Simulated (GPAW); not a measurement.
Worked example: self-consistent single point of TiAl (P4mm, 2 atoms in the cell) in GPAW.

Computed with PBE, GPAW PAW datasets PBE (gpaw-data 1.0.1) (plane waves; GPAW).

```
CELL_PARAMETERS angstrom
      2.84415     0.00000     0.00000
      0.00000     2.84415     0.00000
      0.00000     0.00000     4.09035
ATOMIC_POSITIONS crystal
  Ti 0.00000 0.00000 0.01222
  Al 0.50000 0.50000 0.50000
```

Reference input (self-consistent single point, DFT PBE, plane waves, GPAW PAW datasets PBE (gpaw-data 1.0.1)): mode = pw; ecut = 850 eV; xc = PBE; kpts = 4 4 3; mesh shift (steps) = 0 0 0; occupations.name = methfessel-paxton; occupations.width = 0.1 eV; occupations.order = 0; nbands = -6; symmetry.symmorphic = false; symmetry.tolerance = 0.0005; maxiter = 100. This run's input differs from it in these lines:

```diff
@@ -13,2 +13,3 @@
 calc = GPAW(mode={'name': 'pw', 'ecut': 850},
+            h=0.25,
             xc='PBE',
```

Log, with long lists cut:

```
Input parameters:
  h: 0.25
  kpts: {gamma: True,
         size: (4, 4, 3)}
  maxiter: 100
  mode: {ecut: 850,
         name: pw}
  nbands: -6
  occupations: {name: methfessel-paxton,
                order: 0,
                width: 0.1}
  symmetry: {symmorphic: False,
             tolerance: 0.0005}
  xc: PBE

species:
  Ti:
    name: Titanium
    Z: 22.0
    valence: 12
    core: 10
    charge: 0.0
    file: Ti.PBE.gz

    # Using partial waves for Ti as LCAO basis

  Al:
    name: Aluminium
    Z: 13.0
    valence: 3
    core: 10
    charge: 0.0
    file: Al.PBE.gz

    # Using partial waves for Al as LCAO basis

Reference energy: -29827.437547  # eV

Spin-paired calculation

Convergence criteria:
 Maximum [total energy] change in last 3 cyles: 0.0005 eV / valence electron
 Maximum integral of absolute [dens]ity change: 0.0001 electrons / valence electron
 Maximum integral of absolute [eigenst]ate change: 4e-08 eV^2 / valence electron
 Maximum number of scf [iter]ations: 100

Symmetries present (total): 8
Symmetries with fractional translations: 0
48 k-points: 4 x 4 x 3 Monkhorst-Pack grid + [1/8,1/8,0.000000]
12 k-points in the irreducible part of the Brillouin zone
       k-points in crystal coordinates                weights
   0:     0.00000000    0.00000000    0.00000000          1/48
   1:     0.00000000    0.00000000    0.33333333          2/48
   2:     0.25000000    0.00000000    0.00000000          4/48
   [... 7 lines left out ...]
          ...
  11:     0.50000000    0.50000000    0.33333333          2/48

Traceback (most recent call last):
   [... frames left out ...]
AssertionError
```

The program stopped before any SCF iteration: a real-space grid with h = 0.25 Å is too coarse to hold plane waves up to the 850 eV cutoff, and GPAW asserts that the cutoff doesn't exceed what the grid can carry.

The starting cell has typed, rounded lattice constants, without a prior relaxation at this level. Its lattice was rescaled by up to half a per cent. One atom was moved a little off its site on purpose.
